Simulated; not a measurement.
System: antifluorite Na2O. Method: r²SCAN0 (PAW).

Run with plane-wave cutoff 520 eV, 8×8×8 k mesh, Fermi–Dirac smearing 0.01 eV, scalar-relativistic PAW data made under PBE.

The direct gap at Γ against volume; x = 100 ln(V/13.407 Å³). One gap is withheld.

```
V (Å³/atom)      x  gap (eV)
-----------  -----  --------
12.840       -4.32     4.917
13.178       -1.72     4.785
13.407        0.00     4.699
13.854        3.28     4.540
14.105        5.08         ?
```

Problem. Fit a straight line to the rows shown, give the volume deformation potential and predict the withheld gap.

Solution. Means of the 4 rows: x̄ = -0.690, ȳ = 4.7352 eV. Σ(x − x̄)(y − ȳ) = -1.5111 and Σ(x − x̄)² = 30.475, so the slope is -0.0496 eV per unit of x, and dE_g/d ln V = -5.0 eV. At x = 5.08: 4.7352 + (-0.0496) × (5.08 − (-0.690)) = 4.449 eV. The run gives 4.456 eV, 0.007 eV above the line, as the curve bends the same way over all rows.
